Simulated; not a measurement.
# Several settings converged on KI (Fm-3m, 2 atoms in the cell)

```
KI
1.0
    0.00000     3.51733     3.51733
    3.51733     0.00000     3.51733
    3.51733     3.51733     0.00000
K I
1 1
Cartesian
  0.00000   0.00000   0.00000
  3.51733   3.51733   3.51733
```

Base method: LDA (PW92), default PAW files made with PBE (plane waves).

Base settings: basis.ecutwfc = 420 eV; kpoints.mp_grid.grid = 6 6 6; hamiltonian.xc = lda; hamiltonian.pseudopotentials = {kind: paw} (the program's default PAW files); scf.occupations.method = fermi_dirac; scf.occupations.width = 0.05 eV.

The count of work is k-points × plane waves × bands × iterations; it is no time. 

**Zone-centre phonons against the cutoff**

In this ladder: scf.occupations.method = fixed; scf.occupations.width = default; phonons.method = dfpt; phonons.dielectric = true; phonons.rigid_motions = translations.

The mesh stays at the base's, so the ladder's end is converged at best in this setting alone.

Frequencies are those of the unrelaxed cell, without the LO-TO term of polar crystals.

Only quantities that move along the ladder and can be compared are tabulated.

```csv
basis.ecutwfc,highest zone-centre frequency (cm⁻¹)
210 eV,109.8
250 eV,85.0
295 eV,91.8
355 eV,90.9
420 eV,90.9
505 eV,90.9
630 eV,90.9
```

Coarsest basis.ecutwfc that holds the highest zone-centre frequency within 10 cm⁻¹ of the last step, with all finer ones: 250 eV; the step before is off by 19 cm⁻¹.

**The force threshold of a relaxation**

On KI (I4mm, 2 atoms in the cell): one atom moved by 0.15 angstrom.

In this ladder: relax = atoms.

The mesh stays at the base's, so the ladder's end is converged at best in this setting alone.

Only quantities that move along the ladder and can be compared are tabulated.

| relax.f_tol | free energy less the last step's (meV/atom) | largest force left (eV/Å) | relaxation steps |
|---|---|---|---|
| 0.2 eV/Å | 5.30 | 0.1463 | 2 |
| 0.1 eV/Å | 2.38 | 0.0956 | 2 |
| 0.05 eV/Å | 0.01 | 0.0062 | 3 |
| 0.03 eV/Å | 0.01 | 0.0062 | 3 |
| 0.02 eV/Å | 0.01 | 0.0062 | 4 |
| 0.01 eV/Å | 0.01 | 0.0062 | 4 |
| 0.005 eV/Å | 0.00 | 0.0004 | 4 |
| 0.002 eV/Å | 0.00 | 0.0004 | 4 |
| 0.001 eV/Å | 0.00 | 0.0004 | 5 |

Coarsest relax.f_tol that holds the free energy within 0.5 meV/atom of the last step, with all finer ones: 0.05 eV/Å; the step before is off by 2.4 meV/atom.

Coarsest relax.f_tol that holds the largest force left within 0.01 eV/Å of the last step, with all finer ones: 0.05 eV/Å; the step before is off by 0.095 eV/Å.

**The size of the supercell around a displaced atom**

On KI (Fm-3m, 4 atoms in the cell), and larger cells.

Steps: 2 x 1 x 1 supercell, one K atom moved by 0.02 angstrom along z; 2 x 2 x 1 supercell, one K atom moved by 0.02 angstrom along z; and so on, with the mesh thinned in proportion.

Only quantities that move along the ladder and can be compared are tabulated.

```csv
atoms,largest change of a force by the displacement (eV/Å),count of work / last
4,0.0234,0.054
8,0.0246,0.12
16,0.0243,0.17
24,0.0244,0.65
36,0.0245,1.0
```

Smallest size that holds the largest change of a force by the displacement within 0.0005 eV/Å of the last step, with all finer ones: 8, at 0.12 of the last step's count of work; the step before is off by 0.0011 eV/Å.

On the base run: the starting cell has typed, rounded lattice constants, without a prior relaxation at this level. Its lattice was rescaled by up to half a per cent.

Left out of this page: 1 run of the series stopped by limits of time or memory.

Keys are those of the program.
